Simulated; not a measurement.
Results of PBE (plane waves, PAW) for rutile MgH2.

A relaxed, unreconstructed slab of the (100) face has 18 atoms, two equal faces of 13.609 Å² each and an energy of -11735.6521 eV. A bulk cell of 6 atoms with the same orientation and in-plane k mesh has -3912.1921 eV. Energies are extrapolated to zero smearing.

Settings: plane-wave cutoff 500 eV, 6×10×1 k mesh (along the axes of the cell as run), gaussian smearing 0.02 eV, scalar-relativistic PAW data made under PBE.

Worked out: γ = (E_slab − N E_bulk per atom)/2A = [-11735.6521 − 18 × (-3912.1921/6)]/(2 × 13.609) = 0.0340 eV/Å². With 16.022 J/m² per eV/Å² this is 0.54 J/m², or 0.46 eV per surface cell and face.

The program is a quantum-chemistry and plane-wave code.
